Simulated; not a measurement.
The parent structure is GeS in the GeS type structure (space group Pnma, No. 62; a = 10.661 Å, b = 3.681 Å, c = 4.356 Å; layered, stacked along the Cartesian x axis).

Level of theory: plane-wave PAW DFT at the PBE-D3(BJ) level (unnamed code 420 eV), no SOC.

For the base:

The shortest interatomic distance comes out as 2.462 Å and the band gap is 1.24 eV.

Now apply this change: the layers are restacked (one layer a cell, next layer not shifted, start Pmn2_1; a/√3 is a third of the long diagonal of a hexagonal layer's cell, and shifts in brackets are in units of the in-plane vectors) and relaxed.

Starting cell:

```xyz
4
Lattice="-3.6812 0.0000 0.0000 0.0000 -4.3557 0.0000 0.0000 0.0000 5.3305" Properties=species:S:1:pos:R:3 pbc="T T T"
Ge    -0.9203    -0.5878     0.0000
S     -2.7609    -2.1996     0.2785
S     -0.9203    -0.0217     2.3962
Ge    -2.7609    -2.7656     2.6747
```

**Question.** What happens to the shortest interatomic distance, gap character and band gap?

**Answer.** The shortest interatomic distance increases by 0.028 Å (2.462 Å → 2.490 Å); the gap character (in this cell's own zone, which can be folded) comes out as indirect, Γ–Z (78 % along) → S–Y (18 % along); the band gap falls by 0.20 eV, from 1.24 eV to 1.04 eV.

Whether these cells are dynamically stable was not tested. The D3 term's C6 switches between coordination references near this geometry, which can add small steps to energies. Labels are those of the standard path for the cell's own space group.
